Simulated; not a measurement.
Starting structure for H on the unreconstructed (0001) surface of MoP (top plane P), one in a 2x2 cell, started at the site 'over Mo at depth 1.6 Å'.

```
CELL_PARAMETERS angstrom
      6.48454     0.00000     0.00000
     -3.24227     5.61578     0.00000
      0.00000     0.00000    29.00000
ATOMIC_POSITIONS crystal
  P  0.33333 0.16667 0.33506
  P  0.33333 0.66667 0.33506
  P  0.83333 0.16667 0.33506
  P  0.83333 0.66667 0.33506
  Mo 0.00000 0.00000 0.38923
  Mo 0.00000 0.50000 0.38923
  Mo 0.50000 0.00000 0.38923
  Mo 0.50000 0.50000 0.38923
  P  0.33333 0.16667 0.44547
  P  0.33333 0.66667 0.44547
  P  0.83333 0.16667 0.44547
  P  0.83333 0.66667 0.44547
  Mo 0.00000 0.00000 0.50000
  Mo 0.00000 0.50000 0.50000
  Mo 0.50000 0.00000 0.50000
  Mo 0.50000 0.50000 0.50000
  P  0.33333 0.16667 0.55453
  P  0.33333 0.66667 0.55453
  P  0.83333 0.16667 0.55453
  P  0.83333 0.66667 0.55453
  Mo 0.00000 0.00000 0.61077
  Mo 0.00000 0.50000 0.61077
  Mo 0.50000 0.00000 0.61077
  Mo 0.50000 0.50000 0.61077
  P  0.33333 0.16667 0.66494
  P  0.33333 0.66667 0.66494
  P  0.83333 0.16667 0.66494
  P  0.83333 0.66667 0.66494
  H  0.00000 0.50000 0.69183
```

Calculation: PBE (plane waves to 420 eV, PAW).

Model: 29-atom slab, 9.6 Å thick at the start under the adsorbate (thin: gaps and levels are the slab's own), 5x5x1 mesh, Fermi-Dirac 0.1 eV, dipole correction, 12 atoms held, the rest relaxed; held to the start's symmetry, so lower structures may exist; no spin, no spin-orbit, no U, no dispersion correction.

Relax this start: what structure results, and what is the energy change?

the energy falls by 0.76 eV. Largest moves (Å, atoms counted from 1):

```
atom     Δx     Δy     Δz
----  -----  -----  -----
H29    0.00   0.00  -0.54
P26    0.08   0.05   0.06
P27    0.00  -0.09   0.06
P28   -0.08   0.05   0.06
```

Path of the relaxation:

```
step  E − E_final (eV)  largest force component (eV/Å)
----  ----------------  ------------------------------
1                0.759                           1.445
2                0.386                           1.414
3                0.082                           0.883
4                0.033                           0.912
5                0.001                           0.159
6                0.000                           0.006
7                0.000                           0.006
```
